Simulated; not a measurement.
## Be12Mo: pressure 3 GPa

The parent structure is Be12Mo (space group I4/mmm, No. 139; a = 7.182 Å, c = 4.182 Å; a cell from a computed database, its experimental status unchecked).

Perturbation: a hydrostatic pressure of 3 GPa.

Computed with PBEsol (plane waves to 420 eV, PAW, without spin-orbit coupling). Settings: 10×10×10 k-points, 0.05 eV Fermi–Dirac smearing.

```json
[
 {"quantity": "volume per atom", "base": "8.30 Å³", "changed": "8.13 Å³", "shift": "-0.17 Å³"},
 {"quantity": "density", "base": "3.14 g/cm³", "changed": "3.21 g/cm³", "shift": "+0.064 g/cm³"},
 {"quantity": "lattice parameter a", "base": "7.182 Å", "changed": "7.135 Å", "shift": "-0.0477 Å"},
 {"quantity": "c/a ratio", "base": "0.582", "changed": "0.582", "shift": "0.000"},
 {"quantity": "shortest interatomic distance", "base": "2.091 Å", "changed": "2.077 Å", "shift": "-0.014 Å"},
 {"quantity": "band gap", "base": "zero", "changed": "zero", "shift": "–"}
]
```

Load acts through the strain it causes; cell and atoms are relaxed under it. Stability against distortions was not tested. The base started in C2/m and relaxed to I4/mmm at this level. All final runs are without spin polarisation.

The program is an electronic-structure code.
